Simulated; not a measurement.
Here is the system:

```
CELL_PARAMETERS angstrom
      5.21428     0.00000     0.00000
      2.55153     4.54735     0.00000
      0.00000     0.00000     5.42242
ATOMIC_POSITIONS crystal
  V  0.84292 0.15708 0.53665
  V  0.15708 0.84292 0.03665
  Zn 0.82886 0.50079 0.01341
  Zn 0.17114 0.49921 0.51341
  Zn 0.49921 0.17114 0.01341
  Zn 0.50079 0.82886 0.51341
  N  0.83513 0.47502 0.64999
  N  0.16487 0.52498 0.14999
  N  0.52498 0.16487 0.64999
  N  0.47502 0.83513 0.14999
  N  0.84593 0.15407 0.19220
  N  0.15407 0.84593 0.69220
```

No spin polarisation.

Computed with plane-wave PAW DFT at the PBEsol level (unnamed code 420 eV), no spin-orbit coupling. k-mesh 6×6×5 (Γ-centred); smearing 0.05 eV (Fermi–Dirac).

Q: Predict the gap character, pressure, band gap and smallest direct gap.

A: The gap character is indirect, F₀ → Y and the pressure (mean of the normal stresses, compression positive) is 9.01 GPa. The band gap comes out as 1.14 eV and the smallest direct gap is 1.31 eV.

The cells carry an imposed strain or load. No phonon test of stability was made. All final runs are without spin polarisation. The cell was made from VZn2N3 (space group Cmc2_1, No. 36; a cell from a computed database, its experimental status unchecked) by this change: biaxial strain −4.58 %, plane normal [001], relaxed out of plane.
